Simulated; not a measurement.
## A computed series for ZnSiP2: response to strain

Base system: ZnSiP₂ in the chalcopyrite structure (space group I-42d, No. 122; a = 5.419 Å, c = 10.539 Å). Axes: x, y, z lie along a, b, c of the conventional cell.

Strains are applied to the cell and any free atomic positions relax; under biaxial strain the out-of-plane vector relaxes too.

All numbers come from PBE (plane waves to 420 eV, PAW, no spin-orbit coupling).

Candidates:
(a) biaxial strain −2.41 %, plane normal [001], relaxed out of plane
(b) biaxial strain −2.84 %, plane normal [001], relaxed out of plane
(c) tensor shear ε_xz = +0.98 %

Notes on the quantities. energy relative to the base: free energy F.

### Question
Order them by energy relative to the base, highest first.

### Answer
(b) biaxial strain −2.84 %, plane normal [001], relaxed out of plane (+14 meV/atom), (a) biaxial strain −2.41 %, plane normal [001], relaxed out of plane (+10 meV/atom), (c) tensor shear ε_xz = +0.98 % (+1.6 meV/atom)

No phonon test of stability was made.

The program is a quantum-chemistry and plane-wave code.
